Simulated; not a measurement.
A geometry from early in the relaxation of Y on the 1x1 (0001) surface of hexagonal WC (cut with top plane W), one in a 2x2 cell, started at the site 'hollow W-W-W'.

Host crystal: hexagonal WC, a metal or without a clear band gap (PBE).

```xyz
29
Lattice="5.8441 0.0000 0.0000 -2.9221 5.0611 0.0000 0.0000 0.0000 28.0000" Properties=species:S:1:pos:R:3 pbc="T T T"
W      0.0000     0.0000     9.7753
W     -1.4610     2.5306     9.7753
W      2.9221     0.0000     9.7753
W      1.4610     2.5306     9.7753
C      1.4610     0.8435    11.1335
C      0.0000     3.3741    11.1335
C      4.3831     0.8435    11.1335
C      2.9221     3.3741    11.1335
W      0.0000     0.0000    12.5749
W     -1.4610     2.5306    12.5749
W      2.9221     0.0000    12.5749
W      1.4610     2.5306    12.5749
C      1.4610     0.8435    14.0000
C      0.0000     3.3741    14.0000
C      4.3831     0.8435    14.0000
C      2.9221     3.3741    14.0000
W      0.0000     0.0000    15.4251
W     -1.4610     2.5306    15.4251
W      2.9221     0.0000    15.4251
W      1.4610     2.5306    15.4251
C      1.4610     0.8435    16.8665
C      0.0000     3.3741    16.8665
C      4.3831     0.8435    16.8665
C      2.9221     3.3741    16.8665
W      0.0000     0.0000    18.2247
W     -1.4610     2.5306    18.2247
W      2.9221     0.0000    18.2247
W      1.4610     2.5306    18.2247
Y      0.0000     1.6870    21.4247
```

Model: 29-atom slab, 8.4 Å thick at the start under the adsorbate (thin: gaps and levels are the slab's own), 6x6x1 mesh, Fermi-Dirac 0.1 eV, dipole correction, one frame; symmetry of the start imposed; no spin, no spin-orbit, no U, no dispersion correction.

Q: Which of the free atoms feel forces over three tenths of the largest in PBE, and what are they? Held atoms (counted from 1): 1, 2, 3, 4, 5, 6, 7, 8, 9, 10, 11, 12.

A: 

```
atom  Fx (eV/Å)     Fy     Fz
----  ---------  -----  -----
Y29        0.00   0.00  -2.11
W25        0.00  -0.01   0.85
W26       -0.01   0.00   0.85
W28        0.01   0.00   0.85
```
